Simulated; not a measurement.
# PBE against r2SCAN: Cs2AgBiBr6, biaxial strain −4.07 %, plane normal [001], relaxed out of plane

Base system: Cs2AgBiBr6 (space group Fm-3m, No. 225; a = 11.477 Å). Axes: x, y, z lie along the cube axes.

(Cell as relaxed with PBE.)

Levels (PAW): PBE (420 eV, scalar-relativistic without spin-orbit coupling); r2SCAN (500 eV, scalar-relativistic without spin-orbit coupling).

Each level relaxes its own structure.

```
base                       PBE     r2SCAN
-------------------  ---------  ---------
volume per atom       37.79 Å³   36.49 Å³
lattice parameter a  1147.7 pm  1134.3 pm
band gap               1.32 eV    1.67 eV
```

Perturbation: compressive biaxial strain of 4.07 % in the plane normal to [001], as in epitaxy on a mismatched substrate; the out-of-plane cell vector and the atoms relax.

```tsv
quantity	PBE	r2SCAN
smallest direct gap	2.23 eV	…
out-of-plane strain	+4.45 %	…
energy relative to the base (free energy F)	+17 meV/atom	…
```

Q: Given the PBE results, estimate those of r2SCAN.

A: 
- smallest direct gap, r2SCAN: 2.60 eV
- out-of-plane strain, r2SCAN: +3.45 %
- energy relative to the base (free energy F), r2SCAN: +22 meV/atom

PBE's smallest direct gap lies 0.37 eV below r2SCAN's; PBE's out-of-plane strain lies 1.007 % above r2SCAN's; PBE's energy relative to the base lies 4.9 meV/atom below r2SCAN's. Neither level is exact; r2SCAN is the comparison here, not a measurement.

Spin-orbit coupling, missing from the scalar runs, can matter with Bi. Whether these cells are dynamically stable was not tested.
